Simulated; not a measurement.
This concerns the strain energy of InAs, cell A over cell B. The value is E(A) − E(B), in meV per atom.

A: InAs (wurtzite, P6₃mc), 4 atoms in the cell, strained: lattice held at the given values; this is a cell whose start was taken from, or built on, an entry of a structure database, and that this text hasn't matched to a measured one, k-point mesh 8×8×4 on the run's own vectors.
```
CELL_PARAMETERS angstrom
      4.13894     0.00000     0.00000
     -2.06947     3.58443     0.00000
      0.00000     0.00000     7.23057
ATOMIC_POSITIONS crystal
  In 0.66667 0.33333 0.50628
  In 0.33333 0.66667 0.00628
  As 0.66667 0.33333 0.86922
  As 0.33333 0.66667 0.36922
```

B: InAs (wurtzite, P6₃mc), 4 atoms in the cell, strained: lattice held at the given values; this is a cell whose start was taken from, or built on, an entry of a structure database, and that this text hasn't matched to a measured one, k-point mesh 8×8×4 on the run's own vectors.
```
InAs
1.0
    4.31140     0.00000     0.00000
   -2.15570     3.73378     0.00000
    0.00000     0.00000     7.08879
In As
2 2
Cartesian
  2.15570   1.24459   3.54858
  0.00000   2.48919   0.00418
  2.15570   1.24459   6.20205
  0.00000   2.48919   2.65766
```

Plane-wave PAW calculations with the program, its default PAW set, cutoff 420 eV, 500 eV for r2SCAN. The structures are at rest with PBE, within the held lattices; other levels are single points on them. HSE06 runs on coarser k-point meshes, mended by the PBE difference between the two meshes. Neutral cells; Fermi-Dirac smearing of at most 0.05 eV in the solids, energies taken to zero width. The lattices are those relaxed with PBE or held as stated, so at other levels the solids can be strained, which adds to the spread. A dispersion term (D3(BJ), or D4 for r2SCAN) was computed beside these levels and is taken off wherever the name lacks it. The PAW files were made for PBE and serve at the other functionals too. Space groups of crystals are read within 0.01 Å. Nuclei at rest; no vibrational terms. Spin-orbit coupling is left out.

Task: Estimate the value that HSE06 returns for this input.

Result: 39 meV/atom for A less B, so InAs (wurtzite, P6₃mc) (B) lies lower.

Task: How does the value move with the functional?

Result: 
```
Method  value (meV/atom)  less HSE06
------  ----------------  ----------
PBE                   57          18
r2SCAN                38          -1
```

The levels shown span 19 meV/atom, from r2SCAN (38) to PBE (57).
